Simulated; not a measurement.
The parent structure is KNbO₃ in the cubic perovskite structure (space group Pm-3m, No. 221; a = 3.986 Å). Axes: x, y, z lie along the cube axes.

Modification: the cell is compressed by 0.45 % along z with no lateral relaxation; the atoms relax in the strained cell.

Levels (PAW): PBEsol (420 eV, spin-orbit coupling left out); r2SCAN (500 eV, spin-orbit coupling left out); HSE06 (420 eV, scalar-relativistic without spin-orbit coupling).

One geometry, relaxed with PBEsol, under each level:

```tsv
level	band gap	lowest conduction level above the VBM at special points	pressure
PBEsol	1.53 eV	Γ 1.53 eV; X 1.66 eV; Z 1.66 eV; M 4.28 eV	0.87 GPa
r2SCAN	1.97 eV	Γ 1.97 eV; X 2.09 eV; Z 2.09 eV; M 4.65 eV	2.38 GPa
HSE06	___	___	–
```

Problem. Give the withheld HSE06 results.

Solution. 
- HSE06, band gap: 2.85 eV
- HSE06, lowest conduction level above the VBM at special points: Γ 2.85 eV; X 2.98 eV; Z 2.98 eV

Single points use the geometry relaxed with PBEsol. Their cutoffs differ, which shifts pressures a little. HSE06 gaps are upper bounds (no full band path). No phonon test of stability was made. Many cubic perovskites are stable only at high temperature; tilts and polar distortions were not tested. This is not the structure that KNbO3 has at room temperature and ambient pressure. Labels are those of the standard path for the cell's own space group.
